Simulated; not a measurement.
SiO2: isotropic strain +0.42 %

Consider SiO2 (space group P4_32_12, No. 96; a = 5.030 Å, c = 7.013 Å).

Modification: the cell is scaled by 1.0042 in all directions; the atoms relax in the strained cell.

Method: PBEsol, no spin-orbit coupling. k-mesh 5×5×4 (Γ-centred); smearing 0.05 eV (Fermi–Dirac).

The volume per atom rises by 0.187 Å³ (14.79 Å³ → 14.97 Å³) and the shortest interatomic distance is nearly the same (1.619 Å against 1.618 Å). The energy is nearly the same and the pressure (mean of the normal stresses, compression positive) goes from zero to -0.14 GPa. The band gap shrinks by 0.01 eV (5.57 eV → 5.56 eV) and the gap character stays direct at Γ. The width of the top valence band hardly moves (0.63 eV against 0.65 eV) and the electron mass remains 0.54 mₑ (at Γ). The hole mass is 1.6 mₑ along c, 1.8 mₑ across (at Γ) and the valence-band top at Γ (three highest levels, from the VBM) becomes 0.00, -0.27, -0.27 eV (base: 0.00, -0.28, -0.28 eV). The largest internal atomic displacement amounts to 0.028 Å.

Final structure:

```xyz
12
Lattice="5.0513 0.0000 0.0000 0.0000 5.0513 0.0000 0.0000 0.0000 7.0422" Properties=species:S:1:pos:R:3 pbc="T T T"
Si     1.0330     1.0330     0.0000
Si     1.4927     3.5587     5.2817
Si     4.0184     4.0184     3.5211
Si     3.5587     1.4927     1.7606
O      3.0141     3.7409     4.7596
O      3.8362     0.4884     2.9990
O      2.0373     1.3105     1.2385
O      1.2152     4.5630     6.5201
O      0.4884     3.8362     4.0432
O      1.3105     2.0373     5.8037
O      4.5630     1.2152     0.5221
O      3.7409     3.0141     2.2826
```

Cost of the whole job for the changed cell (relaxation, final SCF and bands): about 2.4 core-minutes (a rough figure).

Effective masses come from finite differences of ±0.01 Å⁻¹. No phonon test of stability was made.
